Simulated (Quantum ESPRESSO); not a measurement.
# How a calculation on BP (P1, 2 atoms in the cell) responds to its settings

```xyz
2
Lattice="0.0000 2.2661 2.2661 2.2661 0.0000 2.2661 2.2661 2.2661 0.0000" Properties=species:S:1:pos:R:3 pbc="T T T"
B     -0.0206    -0.0020     0.0073
P      1.1536     1.1350     1.1258
```

Base run A: Quantum ESPRESSO with PBE, GBRV 1.5 ultrasoft (PBE) pseudopotentials, self-consistent single point.

Its settings: ecutwfc = 40 Ry; ecutrho = 200 Ry; occupations = smearing; smearing = gauss; degauss = 0.0036749 Ry; potentials = {B: b_pbe_v1.4.uspp.F.UPF, P: p_pbe_v1.5.uspp.F.UPF}; K_POINTS = automatic 10 10 10 0 0 0; conv_thr = 1e-10 Ry; mixing_beta = 0.4.

The starting cell comes from a database of computed structures (which also holds hypothetical and non-ambient phases and stackings), without a prior relaxation at this level. Its atoms were displaced at random from the sites of space group no. 216.

ΔF is the free energy per atom less that of run A. 

Runs:
- B: lattice scaled by 0.97
- C: lattice scaled by 0.97; ecutwfc: 40 Ry → 24 Ry; ecutrho: 200 Ry → 120 Ry
- D: lattice scaled by 0.985
- E: lattice scaled by 0.985; ecutwfc: 40 Ry → 24 Ry; ecutrho: 200 Ry → 120 Ry
- F: lattice scaled by 1.015
- G: lattice scaled by 1.015; ecutwfc: 40 Ry → 24 Ry; ecutrho: 200 Ry → 120 Ry
- H: lattice scaled by 1.03
- I: lattice scaled by 1.03; ecutwfc: 40 Ry → 24 Ry; ecutrho: 200 Ry → 120 Ry
- J: ecutwfc: 40 Ry → 24 Ry; ecutrho: 200 Ry → 120 Ry

| run | ΔF (meV/atom) | pressure (GPa) | largest force (eV/Å) | gap on the mesh (eV) |
|---|---|---|---|---|
| A | 0.00 | 1.73 | 0.851 | 0.900 |
| B | 64.9 | 19.93 | 0.990 | 0.772 |
| C | 113.5 | 17.04 | 0.994 | 0.762 |
| D | 18.6 | 10.02 | 0.917 | 0.837 |
| E | 66.6 | 7.27 | 0.921 | 0.834 |
| F | 6.0 | -5.16 | 0.789 | 0.961 |
| G | 53.6 | -7.65 | 0.791 | 0.957 |
| H | 33.6 | -10.86 | 0.733 | 1.020 |
| I | 80.8 | -13.21 | 0.733 | 1.014 |
| J | 47.2 | -0.86 | 0.853 | 0.898 |

Run F against A: The free energy rises by 6.0 meV/atom, the pressure goes from 1.73 to -5.16 GPa, the largest force goes from 0.851 to 0.789 eV/Å and the gap on the mesh goes from 0.900 to 0.961 eV.

Run E against A: The free energy goes up by 66.6 meV/atom, the pressure goes from 1.73 to 7.27 GPa, the largest force goes from 0.851 to 0.921 eV/Å and the gap on the mesh goes from 0.900 to 0.834 eV.

Run I against A: The free energy goes up by 80.8 meV/atom, the pressure goes from 1.73 to -13.21 GPa, the largest force goes from 0.851 to 0.733 eV/Å and the gap on the mesh goes from 0.900 to 1.014 eV.
